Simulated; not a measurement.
Consider a (001) superlattice of 4 unit cells of CsPbCl3 and 4 of CsGeI3 (both in the cubic perovskite type), in-plane lattice that of CsPbCl3; the last plane of CsGeI3 is replaced by that of CsPbCl3, so both interfaces are alike; the cell holds Cs8Cl14Pb5I10Ge3 (CsPbCl3 and CsGeI3 held in this type, which need not be the stable form; untilted and non-polar, as the cell's symmetry holds it, where a distortion can lie lower).

These are PBE (plane waves to 420 eV, PAW) values and carry that method's errors. Spin–orbit coupling is left out; with elements this heavy it can move edges by tenths of an eV. Its k-point mesh 4×4×1, Fermi–Dirac width 0.01 eV.

Problem. Predict its period and gap.

Solution. The period is 47.70 Å. The in-plane lattice vector comes out as 5.733 Å and the strain of bulk CsGeI3 held on this lattice, in plane and along the normal comes out as -4.26 %, then +1.72 %. The PBE gap of the superlattice over the mesh and listed points off it comes out as 0.55 eV. The band offsets is not given, since the middle of a layer isn't like its bulk (the averaged potential bends, or planes rumple or pair).
